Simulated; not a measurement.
Consider SnTe in the rock salt structure (space group Fm-3m, No. 225; a = 6.409 Å). Axes: x, y, z lie along the cube axes.

Computed with PBE, without spin-orbit coupling, earlier PAW set.

Base values:

```
Property           Result
---------------  --------
Volume per atom  32.91 Å³
```

It is then changed as follows: uniaxial stress, 2 GPa tension along x, with the cell and atoms free to relax against it.

### Question
How does this affect the secant Young's modulus along x and volume per atom?

### Answer
The secant Young's modulus along x comes out as 100 GPa; the volume per atom increases by 0.61 Å³ (32.91 Å³ → 33.52 Å³).

Load acts through the strain it causes; cell and atoms are relaxed under it. Stability under load was not tested beyond the relaxation.
